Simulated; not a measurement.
This concerns the formation energy of B6P (R-3m) from the elements. Reaction: P (black phosphorus) + 6 B (R-3m) → B6P (R-3m). The sign is products less reactants. The value is per atom of the solid.

B6P (R-3m), 14 atoms in the cell; this is a cell whose start was taken from, or built on, an entry of a structure database, and that this text hasn't matched to a measured one, k-point mesh 8×8×8 on the run's own vectors.
```xyz
14
Lattice="2.9774 1.7190 3.9170 -2.9774 1.7190 3.9170 0.0000 -3.4380 3.9170" Properties=species:S:1:pos:R:3 pbc="T T T"
B     -1.5883    -0.9170     7.5001
B      1.5883     0.9170     4.2511
B      0.0000     1.8340     7.5001
B      0.0000    -1.8340     4.2511
B      1.5883    -0.9170     7.5001
B     -1.5883     0.9170     4.2511
B     -0.9323    -0.5383    10.3674
B      0.9323     0.5383     1.3838
B      0.0000     1.0765    10.3674
B      0.0000    -1.0765     1.3838
B      0.9323    -0.5383    10.3674
B     -0.9323     0.5383     1.3838
P      0.0000     0.0000     6.9929
P      0.0000     0.0000     4.7583
```

P (black phosphorus, Cmce), 4 atoms in the cell, k-point mesh 10×8×10 on the run's own vectors. Conventional cell: a = 3.3227 Å, b = 10.1944 Å, c = 4.1607 Å, α = 90.00°, β = 90.00°, γ = 90.00°.

B (R-3m), 12 atoms in the cell, k-point mesh 8×8×8 on the run's own vectors. Conventional cell: a = b = 4.861 Å, c = 12.462 Å, α = β = 90.00°, γ = 120.00°.

All numbers come from an electronic-structure code, plane waves with PAW, the program's default PAW set, cutoff 500 eV. The structures are at rest with PBE+D3(BJ); other levels are single points on them. Neutral cells; Fermi-Dirac smearing of at most 0.05 eV in the solids, energies taken to zero width. The lattices are those relaxed with PBE+D3(BJ), so at other levels the solids can be strained. No zero-point or thermal terms. No structure search was made; lower ones may exist.

Q: Predict the value from r2SCAN+D4.

A: -0.33 eV/atom, for P (black phosphorus) + 6 B (R-3m) → B6P (R-3m).
